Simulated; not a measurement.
The reference is LaAlO3 (space group R-3c, No. 167; a = 5.368 Å, c = 13.110 Å (hexagonal axes)). Axes: x lies along a and z along c of the hexagonal cell.

The values are results of an electronic-structure code, r2SCAN, PAW, cutoff 500 eV, no SOC, not measurements.

Base values:

| Property | Result |
|---|---|
| Shortest interatomic distance | 1.903 Å |
| Band gap | 4.39 eV |
| Pressure | 0.00 GPa |

It is then changed as follows: the symmetric strain tensor [-0.0036 0.0103 -0.0128; 0.0103 -0.0154 0.0149; -0.0128 0.0149 0.0262], atoms relaxed at fixed cell.

What happens to the shortest interatomic distance?

The shortest interatomic distance drops by 0.0343 Å to 1.868 Å.

What happens to the band gap?

The band gap shrinks by 0.34 eV, from 4.39 eV to 4.05 eV.

Predict the new valence-band top at Γ.

The valence-band top at Γ (three highest levels, from the VBM) is 0.00, -0.20, -0.30 eV.

Predict the new pressure.

The pressure (mean of the normal stresses, compression positive) goes from zero to -0.77 GPa.

Stability against distortions was not tested.
